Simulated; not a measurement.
A 54-atom cell of Rh on the Mo site in bcc Mo, charge 0, off equilibrium (a step of a relaxation). Level of theory: PBE, PAW (plane waves to 420 eV). 4×4×4 shifted k-points, no spin polarisation. The relaxation began from host sites. No random moves were made, so the site's symmetry is held.

```
54
Lattice="9.482 0.000 0.000 0.000 9.482 0.000 0.000 0.000 9.482" Properties=species:S:1:pos:R:3 pbc="T T T"
Rh     0.000     0.000     0.000
Mo     1.636     1.636     1.636
Mo     0.000     0.000     3.084
Mo     1.577     1.577     4.741
Mo     0.000     0.000     6.399
Mo     1.636     1.636     7.846
Mo     0.000     3.084     0.000
Mo     1.577     4.741     1.577
Mo     0.000     3.152     3.152
Mo     1.566     4.741     4.741
Mo     0.000     3.152     6.331
Mo     1.577     4.741     7.906
Mo     0.000     6.399     0.000
Mo     1.636     7.846     1.636
Mo     0.000     6.331     3.152
Mo     1.577     7.906     4.741
Mo     0.000     6.331     6.331
Mo     1.636     7.846     7.846
Mo     3.084     0.000     0.000
Mo     4.741     1.577     1.577
Mo     3.152     0.000     3.152
Mo     4.741     1.566     4.741
Mo     3.152     0.000     6.331
Mo     4.741     1.577     7.906
Mo     3.152     3.152     0.000
Mo     4.741     4.741     1.566
Mo     3.180     3.180     3.180
Mo     4.741     4.741     4.741
Mo     3.180     3.180     6.303
Mo     4.741     4.741     7.917
Mo     3.152     6.331     0.000
Mo     4.741     7.906     1.577
Mo     3.180     6.303     3.180
Mo     4.741     7.917     4.741
Mo     3.180     6.303     6.303
Mo     4.741     7.906     7.906
Mo     6.399     0.000     0.000
Mo     7.846     1.636     1.636
Mo     6.331     0.000     3.152
Mo     7.906     1.577     4.741
Mo     6.331     0.000     6.331
Mo     7.846     1.636     7.846
Mo     6.331     3.152     0.000
Mo     7.906     4.741     1.577
Mo     6.303     3.180     3.180
Mo     7.917     4.741     4.741
Mo     6.303     3.180     6.303
Mo     7.906     4.741     7.906
Mo     6.331     6.331     0.000
Mo     7.846     7.846     1.636
Mo     6.303     6.303     3.180
Mo     7.906     7.906     4.741
Mo     6.303     6.303     6.303
Mo     7.846     7.846     7.846
```

Task: Which atoms (counted from 1) feel the largest forces, and how much energy is released by the end of this relaxation?

Result: 
| atom | Fx | Fy | Fz | size (eV/Å) |
|---|---|---|---|---|
| Mo2 | -0.56 | -0.56 | -0.56 | 0.96 |
| Mo6 | -0.56 | -0.56 | 0.56 | 0.96 |
| Mo14 | -0.56 | 0.56 | -0.56 | 0.96 |
| Mo18 | -0.56 | 0.56 | 0.56 | 0.96 |
| Mo50 | 0.56 | 0.56 | -0.56 | 0.96 |
| Mo54 | 0.56 | 0.56 | 0.56 | 0.96 |
| Mo42 | 0.56 | -0.56 | 0.56 | 0.96 |
| Mo38 | 0.56 | -0.56 | -0.56 | 0.96 |
Relaxation lowers the energy by 0.37 eV.
